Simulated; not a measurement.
Cl on the 1x1 (0001) surface of PdCoO2 (cut with top plane Pd), one in a 1x1 cell, energies for each (7.1 Å²). Energies are against ½ Cl2(g), without zero-point or thermal terms; each row is named by its start.

Host crystal: PdCoO2, a metal or without a clear band gap (PBE).

Calculation: PBE (plane waves to 420 eV, PAW).

Slab: 10 atoms, 12.1 Å thick at the start under the adsorbate; k 12x12x1, smearing 0.1 eV, dipole-corrected; 4 atoms held, the rest relaxed; each run with such symmetry as its start has; no spin (magnetic order not tried), no spin-orbit, no U, no dispersion correction.

A negative adsorption energy means that the adsorbate is more stable on the surface than in its reference. Heights count from the host atoms within 0.3 Å of the top one.

```json
[
 {"starting site": "top Pd", "E_ads (eV)": "-0.90", "height (Å)": "2.26", "nearest host atom (Å)": "Pd 2.26", "bonded to": "Pd", "Δ work function (eV)": "1.02", "lateral drift (Å)": "0.0"},
 {"starting site": "hollow Pd-Pd-Pd over Co at depth 3.0 Å", "E_ads (eV)": "-0.29", "height (Å)": "2.12", "nearest host atom (Å)": "Pd 2.69", "bonded to": "3 Pd", "Δ work function (eV)": "1.49", "lateral drift (Å)": "0.0"},
 {"starting site": "hollow Pd-Pd-Pd over O at depth 4.0 Å", "E_ads (eV)": "-0.26", "height (Å)": "2.13", "nearest host atom (Å)": "Pd 2.70", "bonded to": "3 Pd", "Δ work function (eV)": "1.53", "lateral drift (Å)": "0.0"},
 {"starting site": "bridge Pd-Pd (span 2.9 Å)", "E_ads (eV)": "-0.35", "height (Å)": "2.12", "nearest host atom (Å)": "Pd 2.56", "bonded to": "2 Pd", "Δ work function (eV)": "1.47", "lateral drift (Å)": "0.0"}
]
```
